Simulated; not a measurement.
Start of a relaxation of WTe2 on HfS2 (HfS2 octahedral (1T); WTe2 trigonal-prismatic (1H), a metastable form; layers strained to one cell):

```yaml
crystal:
  lattice:
    - [3.61773, 0.00000, 0.00000]
    - [-1.80887, 3.13305, 0.00000]
    - [0.00000, 0.00000, 27.62000]
  atoms:
    - { symbol: S, position: [0.66667, 0.33333, 0.32585] }
    - { symbol: Hf, position: [0.00000, 0.00000, 0.37835] }
    - { symbol: S, position: [0.33333, 0.66667, 0.43085] }
    - { symbol: Te, position: [0.00000, 0.00000, 0.54308] }
    - { symbol: W, position: [0.66667, 0.33333, 0.60862] }
    - { symbol: Te, position: [0.00000, 0.00000, 0.67415] }
```

The numbers are results of PBE+D3(BJ) (plane waves to 420 eV, PAW), not measurements. Scalar-relativistic, without spin–orbit coupling. Its k-point mesh 9×9×1, Fermi–Dirac width 0.01 eV. A dipole correction is on.

Held fixed: the whole cell; free forces relaxed under 0.012 eV/Å.

Question: What does it relax into, and how much energy is released?

Answer: The energy falls by 0.013 eV, and the end has space group P3m1, which the start had and the run cannot lower; the largest move of an atom within the cell is 0.057 Å (Te4).

```yaml
crystal:
  lattice:
    - [3.61773, 0.00000, 0.00000]
    - [-1.80887, 3.13305, 0.00000]
    - [0.00000, 0.00000, 27.62000]
  atoms:
    - { symbol: S, position: [0.66667, 0.33333, 0.32461] }
    - { symbol: Hf, position: [0.00000, 0.00000, 0.37715] }
    - { symbol: S, position: [0.33333, 0.66667, 0.43009] }
    - { symbol: Te, position: [0.00000, 0.00000, 0.54516] }
    - { symbol: W, position: [0.66667, 0.33333, 0.60967] }
    - { symbol: Te, position: [0.00000, 0.00000, 0.67422] }
```
